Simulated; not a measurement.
Take ScPd in the CsCl type structure (space group Pm-3m, No. 221; relaxed with 0.1 eV smearing) as the base.

```
ScPd
1.0
    3.26686     0.00000     0.00000
    0.00000     3.26686     0.00000
    0.00000     0.00000     3.26686
Sc Pd
1 1
Direct
  0.50000   0.50000   0.50000
  0.00000   0.00000   0.00000
```

Cartesian axes are those of the cell as printed.

Computed with an electronic-structure code, PBEsol, PAW, cutoff 420 eV, spin-orbit coupling left out.

Modification: a pure shear with ε_xz = ε_zx = -0.0284, atoms relaxed at fixed cell.

Stress of the strained cell less that of the base (GPa, compression positive):
```
    0.3     0.0     2.7
    0.0     0.4     0.0
    2.7     0.0     0.3
```

Question: Which secant stiffness values (nonlinear terms included at this strain) does this give?

Answer: −Δσ/γ with γ = 2ε = -0.0568: C55 ≈ 48 GPa.

As a check, the harmonic strain energy −½ V₀ Δσ:ε is 8.4 meV/atom; the computed energy rise is 8.5 meV/atom.

Whether these cells are dynamically stable was not tested. All final runs are without spin polarisation.
